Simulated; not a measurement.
Band offset of AlN/ZnO (10-10) on AlN by the potential line-up, from a (10-10) superlattice of 4 layers of AlN and 4 of ZnO (both in the wurtzite type), in-plane lattice that of AlN strained by +1 %; the cell holds Al8N8Zn8O8. Offsets are the edge of ZnO less that of AlN.

Values marked by level come from PBE (plane waves to 420 eV, PAW); HSE06 (plane waves to 420 eV, PAW); HSE06 with spin-orbit coupling (plane waves to 420 eV, PAW). Geometries and values that name no level are of the first. Values not marked SOC have no spin–orbit coupling; PBE gaps are too small against experiment. Its k-point mesh 8×5×1, Fermi–Dirac width 0.01 eV. HSE06 ran on meshes of its own (5×4×1, 6×4×4, 5×4×3); its edges and gaps are taken over the mesh and over extra points off it, mostly where PBE has its edges.

```json
[
 {"quantity (eV)": "valence edge over the bulk's mean potential (HSE06)", "AlN": "2.588", "ZnO": "2.264"},
 {"quantity (eV)": "conduction edge over the same (HSE06)", "AlN": "7.870", "ZnO": "4.705"}
]
```

In the superlattice the mean electrostatic potential energy in ZnO lies -0.057 eV against that in AlN (PBE).

Problem. Work out the offsets and the type of alignment.

Solution. Valence: 2.264 − (2.588) + (-0.057) = -0.38 eV. Conduction: 4.705 − (7.870) + (-0.057) = -3.22 eV. The junction is type II (staggered).
